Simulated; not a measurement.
We consider antifluorite Li2Te, described by PBE (plane waves, PAW).

Run with plane-wave cutoff 520 eV, 10×10×10 k mesh, Fermi–Dirac smearing 0.01 eV, scalar-relativistic PAW data made under PBE.

Results at a series of volumes:

```csv
V (Å³/atom),E − E_lowest (meV/atom)
21.661,7.45
22.122,3.20
22.583,0.77
23.044,0.00
23.505,0.72
23.966,2.80
24.426,6.11
```

### Question
What bulk modulus B0 and pressure derivative B′ does a third-order Birch–Murnaghan fit give?

### Answer
V0 = 23.044 Å³/atom, B0 = 26.0 GPa, B′ = 3.9 (fit to the energies at full precision).

Measured, for comparison: equilibrium volume per atom 23.06 Å³/atom (temperature not stated, no zero-point or thermal correction; as tabulated in Syrotyuk et al. (2015), arXiv:1510.06546). Computed less measured: equilibrium volume per atom -0.1 %. A static lattice is as a rule a little smaller and stiffer than an uncorrected measurement, which can account for part of this in the equilibrium volume per atom.

Spin–orbit coupling is not included.
